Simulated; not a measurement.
System: chalcopyrite LiInTe2. Method: RPBE (plane waves, PAW).

Settings: plane-wave cutoff 520 eV, 8×8×8 k mesh, Fermi–Dirac smearing 0.01 eV, scalar-relativistic PAW data made under PBE.

On both sides of the equilibrium volume: at 35.056 Å³/atom the pressure is 0.43 GPa and the direct gap at Γ 1.429 eV; at 36.487 Å³/atom they are -0.41 GPa and 1.347 eV. The fitted bulk modulus is 20.9 GPa.

Problem. Work out the volume deformation potential of this gap and its pressure coefficient, in two ways.

Solution. a_V = dE_g/d ln V = (1.347 − 1.429)/ln(36.487/35.056) = -2.05 eV. Since dP = −B d ln V, dE_g/dP = −a_V/B = 98 meV/GPa. Straight from the pressures: (1.429 − 1.347)/(0.43 − (-0.41)) = 98 meV/GPa. At this level and over this range the gap at Γ widens under pressure.

Spin–orbit coupling is not included; with these elements it can move the gap by several tenths of an eV or more.

Note: the cell is over a tenth larger than the published one (another phase or state, or a fault of the published cell, is possible).
